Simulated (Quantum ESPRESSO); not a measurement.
Worked example: self-consistent single point of LaAl3Cu (I4mm, 5 atoms in the cell) in Quantum ESPRESSO

Level of theory: LDA (PZ), GBRV 1.5 ultrasoft (LDA) pseudopotentials (plane waves; Quantum ESPRESSO).

Input as run:

```fortran
&CONTROL
   calculation = 'scf'
   prefix = 'pwscf'
   outdir = './tmp'
   pseudo_dir = './'
   tprnfor = .true.
   tstress = .true.
/
&SYSTEM
   ibrav = 0
   celldm(1) = 11.5315039908
   nat = 5
   ntyp = 3
   ecutwfc = 50
   ecutrho = 400
   occupations = 'smearing'
   smearing = 'gaussian'
   degauss = 0.0073499
/
&ELECTRONS
   conv_thr = 1.0d-10
   mixing_beta = 0.3
/
ATOMIC_SPECIES
La   138.9055  la_lda_v1.uspp.F.UPF
Al    26.9815  al_lda_v1.uspp.F.UPF
Cu    63.5460  cu_lda_v1.2.uspp.F.UPF
CELL_PARAMETERS {alat}
  -0.3489269146     0.3489269146     0.8697700941
   0.3489269146    -0.3489269146     0.8697700941
   0.3489269146     0.3489269146    -0.8697700941
ATOMIC_POSITIONS {alat}
La    0.0000000000    0.0000000000    1.7346520803
Al    0.0000000000    0.0000000000    0.7008433464
Al    0.3489269146    0.0000000000    0.4288836334
Al    0.0000000000    0.3489269146    0.4288836334
Cu    0.0000000000    0.0000000000    1.0973367415
K_POINTS {automatic}
5 5 5  0 0 0
```

Output (repeated stretches shortened):

```
     Message from routine setup:
     using ibrav=0 with symmetry is DISCOURAGED, use correct ibrav instead
     G-vector sticks info
     --------------------
     sticks:   dense  smooth     PW     G-vecs:    dense   smooth      PW
     Sum        3627    1809    537                87743    31041    4985

     bravais-lattice index     =            0
     lattice parameter (alat)  =      11.5315  a.u.
     unit-cell volume          =     649.5181 (a.u.)^3
     number of atoms/cell      =            5
     number of atomic types    =            3
     number of electrons       =        39.00
     number of Kohn-Sham states=           24
     kinetic-energy cutoff     =      50.0000  Ry
     charge density cutoff     =     400.0000  Ry
     scf convergence threshold =      1.0E-10
     mixing beta               =       0.3000
     number of iterations used =            8  plain     mixing
     Exchange-correlation= SLA  PZ   NOGX NOGC
                           (   1   1   0   0   0   0   0)

     crystal axes: (cart. coord. in units of alat)
               a(1) = (  -0.348927   0.348927   0.869770 )
               a(2) = (   0.348927  -0.348927   0.869770 )
               a(3) = (   0.348927   0.348927  -0.869770 )

     reciprocal axes: (cart. coord. in units 2 pi/alat)
               b(1) = (  0.000000  1.432965  0.574865 )
               b(2) = (  1.432965  0.000000  0.574865 )
               b(3) = (  1.432965  1.432965  0.000000 )

     ./la_lda_v1.uspp.F.UPF
     Pseudo is Ultrasoft + core correction, Zval = 11.0
     Using radial grid of  995 points,  8 beta functions with:
     Q(r) pseudized with  8 coefficients,  rinner =    1.700   1.700   1.700
                                                       1.700   1.700   1.700
                                                       1.700

     ./al_lda_v1.uspp.F.UPF
     Pseudo is Ultrasoft + core correction, Zval =  3.0
     Using radial grid of  893 points,  3 beta functions with:
     Q(r) pseudized with  8 coefficients,  rinner =    0.900   0.900   0.900
                                                       0.900   0.900

     ./cu_lda_v1.2.uspp.F.UPF
     Pseudo is Ultrasoft + core correction, Zval = 19.0
     Using radial grid of  867 points,  6 beta functions with:
     Q(r) pseudized with  8 coefficients,  rinner =    1.150   1.150   1.150
                                                       1.150   1.150

     atomic species   valence    mass     pseudopotential
     La               11.00   138.90550     La( 1.00)
     Al                3.00    26.98150     Al( 1.00)
     Cu               19.00    63.54600     Cu( 1.00)

      8 Sym. Ops. (no inversion) found

   Cartesian axes

     site n.     atom                  positions (alat units)
         1        La     tau(   1) = (   0.0000000   0.0000000   1.7346521  )
         2        Al     tau(   2) = (   0.0000000   0.0000000   0.7008433  )
         3        Al     tau(   3) = (   0.3489269   0.0000000   0.4288836  )
         4        Al     tau(   4) = (   0.0000000   0.3489269   0.4288836  )
         5        Cu     tau(   5) = (   0.0000000   0.0000000   1.0973367  )

     number of k points=    18  Gaussian smearing, width (Ry)=  0.0073
                       cart. coord. in units 2pi/alat
        k(    1) = (   0.0000000   0.0000000   0.0000000), wk =   0.0160000
        k(    2) = (   0.2865930   0.2865930   0.0000000), wk =   0.0640000
        k(    3) = (   0.5731859   0.5731859   0.0000000), wk =   0.0640000
   [... 15 lines left out ...]

     Dense  grid:    87743 G-vectors     FFT dimensions: (  75,  75,  75)

     Smooth grid:    31041 G-vectors     FFT dimensions: (  54,  54,  54)

     Initial potential from superposition of free atoms

     starting charge      37.9648, renormalised to      39.0000

     negative rho (up, down):  8.577E-02 0.000E+00

     Self-consistent Calculation

     iteration #  1     ecut=    50.00 Ry     beta= 0.30
     Davidson diagonalization with overlap
     ethr =  1.00E-02,  avg # of iterations =  2.4

     Threshold (ethr) on eigenvalues was too large:
     Diagonalizing with lowered threshold

     Davidson diagonalization with overlap
     ethr =  7.26E-04,  avg # of iterations =  3.7

     negative rho (up, down):  8.082E-02 0.000E+00

     total energy              =    -525.82777015 Ry
     estimated scf accuracy    <       0.45935420 Ry

     iteration #  2     ecut=    50.00 Ry     beta= 0.30
     Davidson diagonalization with overlap
     ethr =  1.18E-03,  avg # of iterations =  2.0

     negative rho (up, down):  7.726E-02 0.000E+00

     total energy              =    -525.85858572 Ry
     estimated scf accuracy    <       0.08420718 Ry

     iteration #  3     ecut=    50.00 Ry     beta= 0.30
     Davidson diagonalization with overlap
     ethr =  2.16E-04,  avg # of iterations =  5.7

     negative rho (up, down):  7.331E-02 0.000E+00

     total energy              =    -525.87170189 Ry
     estimated scf accuracy    <       0.01644500 Ry

   [... 10 blocks of this kind left out ...]

     iteration # 14     ecut=    50.00 Ry     beta= 0.30
     Davidson diagonalization with overlap
     ethr =  1.25E-11,  avg # of iterations =  3.4

     negative rho (up, down):  6.456E-02 0.000E+00

     total energy              =    -525.87344705 Ry
     estimated scf accuracy    <          1.4E-09 Ry

     iteration # 15     ecut=    50.00 Ry     beta= 0.30
     Davidson diagonalization with overlap
     ethr =  3.53E-12,  avg # of iterations =  3.5

     negative rho (up, down):  6.456E-02 0.000E+00

     End of self-consistent calculation

          k = 0.0000 0.0000 0.0000 (  3863 PWs)   bands (ev):

  -102.6441 -60.4877 -60.4534 -60.4534 -22.6045  -6.3995  -6.1579  -6.1579
     0.7431   5.4070   5.7054   5.9873   5.9873   6.3317   6.4432   6.8815
     8.2653   8.2653   8.7362  10.3747  11.1433  11.1433  11.6365  12.1556

          k = 0.2866 0.2866 0.0000 (  3867 PWs)   bands (ev):

  -102.6441 -60.4877 -60.4534 -60.4534 -22.5935  -6.3721  -6.2757  -6.2505
     1.4659   5.2435   5.3629   5.7506   6.0541   6.2691   6.5147   6.9533
     7.0675   8.6545   9.0069   9.0540  11.6358  11.8509  11.9807  12.0324

   [... 16 blocks of this kind left out ...]

     the Fermi energy is     9.5870 ev

!    total energy              =    -525.87344705 Ry
     estimated scf accuracy    <          7.7E-11 Ry
     smearing contrib. (-TS)   =      -0.00065952 Ry
     internal energy E=F+TS    =    -525.87278754 Ry

     The total energy is F=E-TS. E is the sum of the following terms:
     one-electron contribution =    -432.64951172 Ry
     hartree contribution      =     232.47343387 Ry
     xc contribution           =     -99.78558062 Ry
     ewald contribution        =    -225.91112907 Ry

     convergence has been achieved in  15 iterations

     negative rho (up, down):  6.456E-02 0.000E+00

     Forces acting on atoms (cartesian axes, Ry/au):

     atom    1 type  1   force =     0.00000000   -0.00000000    0.00180334
     atom    2 type  2   force =     0.00000000    0.00000000    0.00515884
     atom    3 type  2   force =     0.00000000    0.00000000   -0.00326907
     atom    4 type  2   force =     0.00000000    0.00000000   -0.00326907
     atom    5 type  3   force =     0.00000000    0.00000000   -0.00042402

     Total force =     0.007171     Total SCF correction =     0.000007

     negative rho (up, down):  6.456E-02 0.000E+00
          total   stress  (Ry/bohr**3)                   (kbar)     P=      -28.83
  -0.00018091  -0.00000000   0.00000000          -26.61       -0.00        0.00
  -0.00000000  -0.00018091  -0.00000000           -0.00      -26.61       -0.00
   0.00000000   0.00000000  -0.00022622            0.00        0.00      -33.28

   JOB DONE.
```

The run converged in 15 iterations.

The starting cell comes from a database of computed structures (which also holds hypothetical and non-ambient phases and stackings), without a prior relaxation at this level. Its lattice was rescaled by up to half a per cent. Spin polarisation is off.

Cost on one core of a shared machine: roughly 2 min.
